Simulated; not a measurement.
A structure of hcp Mg (1 1 0) on anatase TiO2 (0 0 1) (film strained to the substrate, started from cuts of the bulks and a machine-learned relaxation; slabs Ti14O32 and Mg12, which can lie off the formulas) off equilibrium:

```
CELL_PARAMETERS angstrom
      5.37226     0.00000    -0.04924
      0.00000     5.37226    -0.04928
     -0.27900    -0.72300    27.49848
ATOMIC_POSITIONS crystal
  Ti 0.71111 0.30211 0.07044
  Ti 0.21104 0.80295 0.07956
  Ti 0.48264 0.58522 0.33993
  Ti 0.98168 0.08598 0.33965
  O  0.72862 0.31340 0.98910
  O  0.13811 0.72874 0.96390
  O  0.46085 0.05737 0.08832
  O  0.95393 0.54718 0.08890
  O  0.43854 0.55652 0.05585
  O  0.96187 0.02912 0.05631
  O  0.71817 0.30658 0.14583
  O  0.21803 0.80828 0.14777
  Ti 0.22305 0.32060 0.25144
  Ti 0.72253 0.82036 0.25141
  Ti 0.47579 0.06724 0.16279
  Ti 0.96220 0.55336 0.16280
  O  0.22075 0.31308 0.17788
  O  0.71992 0.81210 0.17785
  O  0.47098 0.57711 0.26695
  O  0.97804 0.06994 0.26679
  O  0.47647 0.07329 0.23528
  O  0.96652 0.56329 0.23544
  O  0.23173 0.33214 0.32436
  O  0.72994 0.83392 0.32436
  Ti 0.74303 0.35263 0.42874
  Ti 0.23811 0.85040 0.42788
  O  0.73461 0.33984 0.35596
  O  0.23253 0.83726 0.35587
  O  0.49309 0.10490 0.44529
  O  0.99317 0.60442 0.44542
  O  0.48979 0.59920 0.41373
  O  0.98904 0.09938 0.41314
  O  0.75701 0.35910 0.50300
  O  0.23264 0.87996 0.50154
  Ti 0.29381 0.41996 0.60609
  Ti 0.75858 0.91668 0.60446
  Ti 0.49196 0.11797 0.51552
  Ti 0.00080 0.61880 0.51749
  O  0.26817 0.38953 0.53276
  O  0.73523 0.86369 0.53414
  O  0.54393 0.63341 0.62590
  O  0.94838 0.19847 0.60961
  O  0.45175 0.09877 0.59620
  O  0.05239 0.68337 0.59336
  O  0.23191 0.34664 0.67557
  O  0.90982 0.84495 0.67798
  Mg 0.86912 0.48327 0.66023
  Mg 0.22072 0.96827 0.64938
  Mg 0.38466 0.41923 0.73925
  Mg 0.79682 0.94280 0.74234
  Mg 0.90955 0.45088 0.80432
  Mg 0.29616 0.93386 0.80225
  Mg 0.41889 0.44166 0.86008
  Mg 0.80197 0.96079 0.86054
  Mg 0.90859 0.47239 0.93164
  Mg 0.31364 0.94493 0.91714
  Mg 0.41282 0.50367 0.98491
  Mg 0.89484 0.98579 0.98636
```

The numbers are results of PBE (plane waves to 420 eV, PAW), not measurements. Scalar-relativistic, without spin–orbit coupling; the runs are not spin-polarised. Its k-point mesh 5×5×1, Fermi–Dirac width 0.05 eV.

Question: What forces act on the atoms (eV/Å, in the order given), and what is the pressure?

Answer: 
```csv
atom,Fx,Fy,Fz
Ti1,0.249,0.225,-0.042
Ti2,-0.129,-0.091,0.551
Ti3,-0.012,0.024,0.007
Ti4,0.017,-0.004,0.025
O5,-0.080,0.023,0.793
O6,0.070,0.086,0.353
O7,0.086,0.074,-0.211
O8,-0.075,-0.077,-0.073
O9,0.110,-0.078,-0.141
O10,-0.127,0.079,-0.073
O11,0.000,0.015,-0.238
O12,0.022,0.031,-0.360
Ti13,-0.013,0.013,-0.041
Ti14,0.015,0.005,-0.040
Ti15,-0.015,-0.018,0.231
Ti16,0.001,-0.002,0.187
O17,-0.001,0.022,-0.001
O18,0.001,0.021,-0.003
O19,0.011,0.013,0.029
O20,0.007,0.018,0.027
O21,-0.010,-0.011,-0.071
O22,0.012,0.015,-0.064
O23,0.005,0.007,-0.009
O24,-0.006,0.001,-0.011
Ti25,0.039,0.019,0.014
Ti26,0.022,0.031,0.068
O27,-0.003,0.003,0.025
O28,-0.003,0.018,0.022
O29,-0.024,-0.028,0.081
O30,-0.013,0.001,0.037
O31,0.000,-0.001,-0.026
O32,-0.011,0.005,-0.053
O33,0.017,0.056,0.102
O34,0.042,-0.011,0.031
Ti35,-0.256,0.066,-0.258
Ti36,0.377,0.245,-0.197
Ti37,-0.057,0.026,-0.496
Ti38,0.014,-0.002,-0.357
O39,0.029,-0.091,0.337
O40,-0.010,0.015,0.324
O41,0.171,-0.082,0.113
O42,-0.240,-0.237,0.055
O43,0.211,0.000,0.140
O44,-0.055,-0.054,0.224
O45,0.099,0.111,-0.511
O46,-0.082,0.065,-0.443
Mg47,-0.100,-0.160,0.280
Mg48,-0.108,0.042,0.246
Mg49,0.043,0.002,0.206
Mg50,-0.056,0.028,-0.009
Mg51,-0.020,-0.022,-0.086
Mg52,0.003,-0.104,-0.067
Mg53,0.032,-0.115,0.011
Mg54,-0.150,0.002,0.019
Mg55,-0.086,-0.126,-0.091
Mg56,0.155,0.075,-0.172
Mg57,-0.007,-0.157,-0.192
Mg58,-0.108,-0.010,-0.205
```

Pressure: -0.86 GPa.
